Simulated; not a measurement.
Start from ZrS2 in the CdI2 type structure (space group P-3m1, No. 164; a = 3.578 Å, c = 5.540 Å; layered, stacked along the Cartesian z axis).

Structures relaxed with the program, PBEsol-D3(BJ), PAW, cutoff 420 eV, no spin-orbit coupling.

Base:

Simulated powder pattern, Mo Kα, λ = 0.71073 Å (kinematic, ideal powder, no thermal factors, no anomalous dispersion; the 10 strongest lines at most, above 2 %, up to 2θ = 40°):

```tsv
2θ (°)	I/Imax (%)	hkl
7.36	56	(001)
13.17	19	(100)
15.10	100	(011)
19.82	60	(102)
22.91	31	(110)
24.10	17	(111)
25.89	18	(103)
27.56	18	(201)
30.47	17	(022)
38.47	16	(212)
```

After one change:

Simulated powder pattern, Mo Kα, λ = 0.71073 Å (kinematic, ideal powder, no thermal factors, no anomalous dispersion; the 10 strongest lines at most, above 2 %, up to 2θ = 40°):

| 2θ (°) | I/Imax (%) |
|---|---|
| 7.54 | 48 |
| 13.51 | 19 |
| 15.49 | 100 |
| 20.33 | 57 |
| 23.51 | 30 |
| 24.72 | 14 |
| 28.28 | 18 |
| 31.27 | 16 |
| 37.09 | 15 |
| 39.49 | 15 |

Q: Which change produced these results?
A) isotropic strain −3.00 %
B) isotropic strain +2.00 %
C) isotropic strain −2.50 %
D) isotropic strain +1.00 %

A: C, isotropic strain −2.50 %. Its volume per atom is 18.98 Å³ against 20.48 Å³, and its space group is P-3m1 (No. 164).

Stability against distortions was not tested. All final runs are without spin polarisation.
